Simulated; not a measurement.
**A computed series for SiC: response to strain and stress**

The parent structure is SiC (space group P6_3mc, No. 186; a = 3.0950 Å, c = 15.1866 Å). Axes: x lies along a and z along c of the hexagonal cell.

Atoms relax in every strained cell; under biaxial strain the out-of-plane vector relaxes, under stress the whole cell.

Level of theory: DFT with PBE, PAW potentials and a 420 eV plane-wave cutoff, scalar-relativistic without spin-orbit coupling.

Candidates:
(a) biaxial strain −2.35 %, plane normal [001]
(b) biaxial strain −0.78 %, plane normal [001]
(c) uniaxial strain ε_zz = +1.07 %
(d) strain tensor (xx, yy, zz, yz, xz, xy) = (+0.43, +0.26, +1.53, +0.92, −0.50, −0.77) %
(e) strain tensor (xx, yy, zz, yz, xz, xy) = (+0.06, +1.91, +1.02, −1.20, −0.81, −1.61) %

Base values:

```
Item        Result
--------  --------
Pressure  0.00 GPa
```

Question: Order them by pressure, lowest first.

Answer: (e) strain tensor (xx, yy, zz, yz, xz, xy) = (+0.06, +1.91, +1.02, −1.20, −0.81, −1.61) % (-5.87 GPa), (d) strain tensor (xx, yy, zz, yz, xz, xy) = (+0.43, +0.26, +1.53, +0.92, −0.50, −0.77) % (-4.44 GPa), (c) uniaxial strain ε_zz = +1.07 % (-2.19 GPa), (b) biaxial strain −0.78 %, plane normal [001] (3.11 GPa), (a) biaxial strain −2.35 %, plane normal [001] (10.00 GPa)

Relaxations keep the symmetry of their start, so a distortion to a lower symmetry or another phase is not found.
